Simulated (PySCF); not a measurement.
PySCF 2.14.0, B3LYP/def2-svp: c1coc(-c2cccs2)c1, 16 atoms. The geometry is a generated start, not checked to be a minimum at this level.

```yaml
task: energy
method: b3lyp
basis: def2-svp
two_electron_scheme: exact four-centre integrals
mol.max_memory: 1000 MB
mf.init_guess: minao (default)
mf.DIIS: CDIIS (default)
mf.diis_space: 8 (default)
mf.conv_tol: 1e-09 (default)
mf.grids.level: 3 (default)
basis_functions: 174
grid_points: 204760
```

Hardware: Arm Neoverse V2, 96 cores on 1 socket, no SMT, 1 L3 cache group.

Times are wall-clock medians of two to five runs, from launch to exit, with nothing else on the machine. Unless noted, each process is bound to its own block of adjacent cores. The build: PyPI wheel: OpenMP (GNU), a bundled serial OpenBLAS 0.3.3 under its C layer, NumPy's threaded OpenBLAS held to generic ARMv8 kernels, libcint, Libxc; another build can shift the numbers. Scratch files lie in a memory file system.

Measured:

```json
[
 {"cores": "2", "layout": "2 threads, 1 BLAS thread", "wall time": "39.4 s"},
 {"cores": "4", "layout": "4 threads, 1 BLAS thread", "wall time": "20.6 s"},
 {"cores": "8", "layout": "8 threads, 1 BLAS thread", "wall time": "13.5 s"},
 {"cores": "16", "layout": "16 threads, 1 BLAS thread", "wall time": "11.3 s"},
 {"cores": "48", "layout": "48 threads, 1 BLAS thread", "wall time": "10.0 s"},
 {"cores": "64", "layout": "64 threads, 1 BLAS thread", "wall time": "10.0 s"}
]
```

Task: Fit T(p) = s + w/p to these times and predict the runs with 32 threads, 1 BLAS thread and with 88 threads, 1 BLAS thread. How well does the fit hold?

Result: A fit of relative deviations gives s = 8.52 s and w = 51.9 core-seconds; it misses the rows shown by at most 14 %.

```tsv
cores	layout	fit	measured	measured against fit
32	32 threads, 1 BLAS thread	10.1 s	10.3 s	+2 %
88	88 threads, 1 BLAS thread	9.11 s	10.2 s	+12 %
```

Efficiency, counted from 2 cores, stays above one half up to 8 cores and is 44 % at 16. The time no longer falls beyond 32 cores (10 s; the least measured is 10 s on 48, level within 8 % or the scatter of repeats). The share that grows most is that of J and K builds: from 53 % of the time on 2 cores to 77 % on 88. The largest part on 88 cores, J and K builds, takes 21 s on 2 and 7.8 s there.
